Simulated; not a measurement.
Start of a relaxation of PtSe2 on SnS2 (SnS2 octahedral (1T); PtSe2 octahedral (1T); facing atoms over hollows or bridges; layers strained to one cell):

```
CELL_PARAMETERS angstrom
      3.66429     0.00000     0.00000
     -1.83214     3.17337     0.00000
      0.00000     0.00000    26.68000
ATOMIC_POSITIONS crystal
  S  0.66667 0.33333 0.33733
  Sn 0.00000 0.00000 0.39280
  S  0.33333 0.66667 0.44828
  Se 0.66667 0.33333 0.56447
  Pt 0.33333 0.66667 0.61357
  Se 0.00000 0.00000 0.66267
```

These are PBE+D3(BJ) (plane waves to 420 eV, PAW) values and carry that method's errors. Spin–orbit coupling is left out. Its k-point mesh 9×9×1, Fermi–Dirac width 0.01 eV. A dipole correction is on.

Held fixed: the whole cell; free forces relaxed under 0.012 eV/Å.

Problem. What does it relax into, and how much energy is released?

Solution. The energy falls by 0.028 eV, and the end has space group P3m1, which the start had and the run cannot lower; the largest move of an atom within the cell is 0.146 Å (Se4).

```
CELL_PARAMETERS angstrom
      3.66429     0.00000     0.00000
     -1.83214     3.17337     0.00000
      0.00000     0.00000    26.68000
ATOMIC_POSITIONS crystal
  S  0.66667 0.33333 0.34141
  Sn 0.00000 0.00000 0.39696
  S  0.33333 0.66667 0.45257
  Se 0.66667 0.33333 0.55898
  Pt 0.33333 0.66667 0.60927
  Se 0.00000 0.00000 0.65992
```
